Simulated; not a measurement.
Input and output of a zone-centre phonon calculation for SnSe2 (P-3m1, 3 atoms in the cell).

Computed with LDA (PW92), PAW files made with PBE (plane waves).

```
SnSe2
1.0
    1.89928    -3.28966     0.00000
    1.89928     3.28966     0.00000
    0.00000     0.00000     6.12158
Sn Se
1 2
Direct
  0.00000   0.00000   0.00000
  0.33333   0.66667   0.25000
  0.66667   0.33333   0.75000
```

Reference input (self-consistent single point, DFT, LDA (PW92), plane waves, PAW files made with PBE): basis.ecutwfc = 30.9 Ry; kpoints.mp_grid.grid = 8 8 4; hamiltonian.xc = lda; hamiltonian.pseudopotentials = {kind: paw} (the program's default PAW files); scf.occupations.method = fermi_dirac; scf.occupations.width = 0.0037 Ry. This run's input differs from it in these lines:

Input:
```diff
@@ -10,3 +10,3 @@
 basis:
-  ecutwfc: 30.9 Ry
+  ecutwfc: 21.7 Ry
 kpoints:
@@ -21,8 +21,7 @@
   occupations:
-    method: fermi_dirac
-    width: 0.0037 Ry
-output:
-  forces: true
-  eigenvalues: true
-  stress: true
+    method: fixed
+phonons:
+  method: dfpt
+  dielectric: true
+  rigid_motions: translations
```

Log, with long lists cut:

```
SCF iter   1: F=—  HF=-16647.380353 eV  |F-HF|=—  |Δ(HF+E_count)|=         —  Δρ=3.05e-2  dr2=1.50e0  ethr=3.10e-3  ⟨swp⟩=5.0  Hψ=7865  notcnv=0  defer=227
all-band conjugate gradients solve this SCF's bands
preconditioner: auto → Resta (q_TF=auto, 2.507 Å⁻¹)
SCF iter   2: F=—  HF=-16647.024520 eV  |F-HF|=—  |Δ(HF+E_count)|=   3.56e-1  Δρ=1.51e-2  dr2=2.26e-1  ethr=3.10e-3  ⟨swp⟩=2.0  Hψ=3027  notcnv=0  defer=194
   [... lines left out ...]
SCF iter   7: F=—  HF=-16646.954968 eV  |F-HF|=—  |Δ(HF+E_count)|=   1.23e-6  Δρ=2.31e-5  dr2=3.93e-7  ethr=1.08e-8  ⟨swp⟩=2.0  Hψ=3896  notcnv=0  defer=78
SCF iter   8: F=—  HF=-16646.954968 eV  |F-HF|=—  |Δ(HF+E_count)|=   3.19e-7  Δρ=3.97e-6  dr2=2.95e-8  ethr=8.55e-10  ⟨swp⟩=2.0  Hψ=2665  notcnv=0  defer=79
SCF iter   9: F=—  HF=-16646.954968 eV  |F-HF|=—  |Δ(HF+E_count)|=   9.42e-9  Δρ=1.40e-6  dr2=1.93e-9  ethr=6.42e-11  ⟨swp⟩=2.0  Hψ=2541  notcnv=0  defer=79
SCF iter  10: F=-16646.954968 eV  HF=-16646.954968 eV  |F-HF|=2.18e-11  |Δ(HF+E_count)|=  8.04e-10  Δρ=2.67e-7  dr2=5.07e-11  ethr=1.00e-12  ⟨swp⟩=11.2  Hψ=14252  notcnv=0
SCF 1 converged in 10 iterations: F = -16646.954968 eV  dr2 = 5.07e-11
DFPT response loops at Γ: preconditioner auto → Resta (q_TF=auto, 2.507 Å⁻¹)  ε∞=9.3 (no band partly filled) …
── the response to a field inside a basis, on 14×14×8 k-points: an SCF that follows is theirs, and a resumed run solves both again ──
Crystal: 3 atoms, lattice volume = 76.495 Å³
Bands: 24, of which v1, the nominal top of the filled ones, is band 23 counted from 1 (22 counted from 0)
k-points: 420 of 1568 (irreducible under 4 space group operations)
Initial density: handed on by an earlier stage of this run
Initial wavefunctions: pseudopotential atomic-orbital guess (no wavefunctions were taken with the density)
   [... lines left out ...]
Crystal: 3 atoms, lattice volume = 76.495 Å³
Crystal: 3 atoms, lattice volume = 76.495 Å³
WARN: field response: inside a basis, on 10×10×6 points, memory doesn't hold the 14×14×8 that were asked …
WARN: field response: ε∞ stands inside a basis, on 10×10×6 points …
Free energy (F): -16646.954968 eV
Fermi energy:    7.704438 eV
   [... lines left out ...]
        156.72      1             8.8699
        188.13      1             0.0000
        212.68      1             8.8699
        251.23      1             1.2750
  optical modes at Γ + LO–TO along q̂ = [0.0000, 0.0000, 1.0000]:
      ω (cm⁻¹)  modes    IR ((D/Å)²/amu)
        127.25      2             0.0000
        156.72      2            17.7398
        188.13      1             0.0000
        258.42      1             1.2750
```

The run's four SCF cycles took 25 iterations in all.

Summary of the result:
* **Free energy E − TS (on the zero of these files)**: -16646.9550 eV
* **Top of the valence band (on the code's own zero)**: 7.70 eV
* **Gap on the k-point mesh**: 0.69 eV
* **Zone-centre frequencies (cm⁻¹; negative means imaginary)**: 0, 0, 0, 127, 127, 157, 157, 188, 251
* **ε∞ from the field response on 10×10×6 k-points, not converged with the mesh (xx, yy, zz)**: 12.0, 12.0, 9.71
* **Born charges from the same 10×10×6 k-points (mean of the diagonal, e)**: Sn 4.05, Se -2.02, Se -2.02

The starting cell has typed, rounded lattice constants, without a prior relaxation at this level. The Se atoms are unrelaxed too: at z = 0.25 and 0.75 each feels a force of 0.49 eV/Å along c (at the reference input), so the frequencies aren't those of the equilibrium structure. Its lattice was rescaled by up to half a per cent. The cutoff lies below the one recommended for these files. The frequencies listed for the zone centre hold no LO-TO term.

Cost on one core of a shared machine: roughly 6 min.
